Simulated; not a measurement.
Amorphous germanium telluride (Ge20Te80)

It comes from a melt-quench run on a machine-learned potential (CHGNet), relaxed afterwards by DFT. The hot cell started wider than the set density and was brought back towards it in steps. It is the lowest in DFT energy of 4 quenches. It is a model cell: composition and starting density were chosen by hand, and all elements were melted together. No dispersion term was used.

Computed with PBE, scalar-relativistic without spin-orbit coupling, PAW (unnamed code default set, large-core Te) (plane waves to 420 eV). Geometry, pressure, stress and energy are those of the PBE run. Its sampling: a 2×2×2 Γ-centred mesh; Fermi-Dirac width 0.05 eV; no spin polarisation. The levels at the Fermi energy are partly filled. A closed spacing in one fast-quenched cell at PBE doesn't show the material to be a metal.

| Quantity | Result |
|---|---|
| Number of atoms in the cell | 100 |
| Density (held, not predicted) | 5.57 g/cm³ |
| Volume per atom | 34.79 Å³ |
| Pressure on a 2×2×2 Γ-centred mesh | 0.68 GPa |
| Largest force and stress component on that mesh (the relaxation ran on the zone centre alone) | 0.20 eV/Å and 0.7 GPa |
| Energy relative to trigonal Te + GeTe (R3m) (lowest mix at this level among the phases computed, not always the ambient ones) | 0.109 eV/atom |
| Gap on a 2×2×2 Γ-centred mesh (PBE) | within the smearing (under twice its width) |

Neighbours within Ge-Ge 2.85 Å, Ge-Te 3.04 Å, Te-Te 3.31 Å count as bonded.

```
Quantity                                                                      Value
-----------------------  ----------------------------------------------------------
Mean coordination of Ge                        3.70 (7 with 3, 12 with 4, 1 with 5)
Mean coordination of Te  3.00 (22 with 2, 39 with 3, 17 with 4, 1 with 5, 1 with 6)
Mean Te-Te bond                                3.021 Å (spread 0.153 Å, 83 counted)
Mean Ge-Te bond                                2.758 Å (spread 0.099 Å, 74 counted)
```

Its density started from a set value of 5.57 g/cm³. The simulated quench (nominally 21 K/ps over its main leg) is rapid and tends to freeze in more defects than a deposited or slowly cooled glass has. Values belong to this one cell and scatter from quench to quench. The volume was held where the preparation left it and the shape relaxed, at a PBE pressure of 0.7 GPa. Stress components on the final sampling reach 0.7 GPa. On a 2×2×2 Γ-centred mesh force components of up to 0.20 eV/Å stay, since the relaxation ran on the zone centre alone.
